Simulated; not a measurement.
End structure of a constructed model of the (111)A surface of zinc-blende InP, In-terminated, 2x2 Si adatom at T4 (bottom of the slab: 3 H on 4 bottom sites):

```xyz
36
Lattice="8.4287 0.0000 0.0000 -4.2144 7.2995 0.0000 0.0000 0.0000 30.5000" Properties=species:S:1:pos:R:3 pbc="T T T"
P      0.0298    -0.0175     9.8433
P      4.1855    -0.0167     9.8419
P     -2.1075     3.6843     9.8433
P      2.1094     3.6510     9.3225
In     2.1074     1.4073    10.5210
In     6.3222     1.2170    10.5418
In     0.1653     4.7712    10.5210
In     4.0493     4.7710    10.5318
P      2.1072     1.2166    13.1095
P      6.3215     1.2166    13.1095
P      0.0000     4.8663    13.1095
P      4.2144     4.8663    13.1095
In     0.0000     2.4332    13.9697
In     4.2144     2.4332    13.9697
In    -2.1072     6.0829    13.9697
In     2.1072     6.0829    13.9697
P     -0.0020     2.4320    16.5722
P      4.2160     2.4915    16.5537
P     -2.1596     6.0527    16.5529
P      2.1585     6.0552    16.5537
In    -0.0015     0.0270    17.5042
In     4.2140    -0.0002    17.1015
In    -2.0845     3.6349    17.5042
In     2.0841     3.6364    17.4978
P      0.0004     0.0212    20.1254
P      4.2151     0.0004    19.6401
P     -2.0886     3.6395    20.1254
P      2.0890     3.6393    20.1206
In     2.2043     1.1619    20.8844
In     6.2253     1.1610    20.8870
In     0.0012     4.9777    20.8844
In     4.2135     4.8658    20.9653
H     -0.0250     0.0184     8.4187
H      4.2398     0.0147     8.4171
H     -2.1038     3.6189     8.4187
Si     4.2139    -0.0003    22.2316
```

Slab: 36 atoms, 14.0 Å thick at the start with caps and adatoms; k 3x3x1, smearing 0.025 eV, dipole-corrected; single point; on the structure that PBE left under its start's symmetry; spin-polarised, ending with about 0.8 μB a cell, a value that depends on the mesh; orders that need a larger cell were not tried, no spin-orbit, no U. The slab shows no gap on its mesh. The program's check for a lower electronic state was not made. In PBE it is, or lies within 0.01 eV a 1x1 cell of, the lowest of the 2 structures of its composition computed so far; subsurface sites and larger cells were not tried.

### Question
What is the computed work function of the top face (r2SCAN, at the PBE geometry and the start's symmetry)?

### Answer
4.19 eV
